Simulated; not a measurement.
This concerns the energy of the reaction as written. Reaction: 2 cell C → cell A + cell B. Negative: the products are lower in energy.

Cell A: a slab of Pb (fcc, Fm-3m) cut along (111), 7 atoms, hexagonal cell of 3.51 Å (10.6 Å²), symmetry P-3m1, 16.9 Å thick under 16 Å of vacuum, in-plane vectors held at the crystal's; planes from bottom to top: Pb × 7; all atoms within 0.5 Å of the crystal's sites, so no reconstruction; spin state with PBE: run without spin, k-point mesh 15×15×1.
```
CELL_PARAMETERS angstrom
      3.50663     0.00000     0.00000
      1.75332     3.03683     0.00000
      0.00000     0.00000    33.17893
ATOMIC_POSITIONS crystal
  Pb 0.00000 0.00000 0.24491
  Pb 0.33333 0.33333 0.32717
  Pb 0.66667 0.66667 0.41429
  Pb 0.00000 0.00000 0.50000
  Pb 0.33333 0.33333 0.58571
  Pb 0.66667 0.66667 0.67283
  Pb 0.00000 0.00000 0.75509
```

Cell B: a slab of Pb (fcc, Fm-3m) cut along (111), 5 atoms, hexagonal cell of 3.51 Å (10.6 Å²), symmetry P-3m1, 11.2 Å thick under 16 Å of vacuum, in-plane vectors held at the crystal's; planes from bottom to top: Pb × 5; all atoms within 0.5 Å of the crystal's sites, so no reconstruction; spin state with PBE: run without spin, k-point mesh 15×15×1.
```xyz
5
Lattice="3.5066 0.0000 0.0000 1.7533 3.0368 0.0000 0.0000 0.0000 27.4526" Properties=species:S:1:pos:R:3 pbc="T T T"
Pb     3.5066     2.0246     8.1188
Pb     0.0000     0.0000    10.8469
Pb     1.7533     1.0123    13.7263
Pb     3.5066     2.0246    16.6057
Pb     0.0000     0.0000    19.3338
```

Cell C: a slab of Pb (fcc, Fm-3m) cut along (111), 6 atoms, hexagonal cell of 3.51 Å (10.6 Å²), symmetry P-3m1, 14.2 Å thick under 16 Å of vacuum, in-plane vectors held at the crystal's; planes from bottom to top: Pb × 6; all atoms within 0.5 Å of the crystal's sites, so no reconstruction; spin state with PBE: run without spin, k-point mesh 15×15×1.
```xyz
6
Lattice="3.5066 0.0000 0.0000 1.7533 3.0368 0.0000 0.0000 0.0000 30.3158" Properties=species:S:1:pos:R:3 pbc="T T T"
Pb     1.7533     1.0123     8.0379
Pb     3.5066     2.0246    10.8048
Pb     0.0000     0.0000    13.7149
Pb     1.7533     1.0123    16.6009
Pb     3.5066     2.0246    19.5110
Pb     0.0000     0.0000    22.2779
```

Plane-wave PAW calculations with the program, its default PAW set, cutoff 420 eV, 500 eV for r2SCAN. The structures are at rest with PBE+D3(BJ), within the held lattices; other levels are single points on them. Neutral cells; Fermi-Dirac smearing of at most 0.10 eV in the solids, energies taken to zero width. The lattices are those relaxed with PBE+D3(BJ), so at other levels the solids can be strained, which adds to the spread. A dispersion term (D3(BJ), or D4 for r2SCAN) was computed beside these levels and is taken off wherever the name lacks it. No zero-point or thermal terms. The structures are the rest points that the relaxations reached, not proven lowest. The runs are scalar-relativistic, without spin-orbit coupling. No correction for cell size.

Task: Give the value at the level PBE+D3(BJ).

Result: 0.05 eV, for 2 cell C → cell A + cell B.

Task: How does the value move with the functional?

Result: 
| Functional | value (eV) | less PBE+D3(BJ) |
|---|---|---|
| PBE | 0.09 | 0.04 |
| r2SCAN | 0.05 | 0.00 |
| r2SCAN+D4 | 0.04 | -0.01 |

The levels span 0.05 eV, which is as large as the value at PBE+D3(BJ) itself. All of them give a positive sign, but the size depends on the level.
